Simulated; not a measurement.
The parent structure is RbCl in the rock salt structure (space group Fm-3m, No. 225; a = 6.6138 Å).

Level of theory: r2SCAN (plane waves to 500 eV, PAW, scalar-relativistic without spin-orbit coupling).

Before the change:

The electron mass is 0.43 mₑ (at Γ) and the density comes out as 2.78 g/cm³.

One thing is altered: cell and atoms relaxed at a pressure of 7 GPa.

**Question.** How does this affect the electron mass and density?

**Answer.** The electron mass goes from 0.43 mₑ (at Γ) to 1.2 mₑ along k, 0.44 mₑ across (at X); the density rises by 0.72 g/cm³ (2.78 g/cm³ → 3.50 g/cm³).

The levels and masses belong to the bands next to the band gap. Load acts through the strain it causes; cell and atoms are relaxed under it. Masses are band curvatures over ±0.01 Å⁻¹ around the edge. Along k means along the line from Γ to the band edge. No phonon test of stability was made. No other phases were tried under pressure.

The program is a first-principles code.
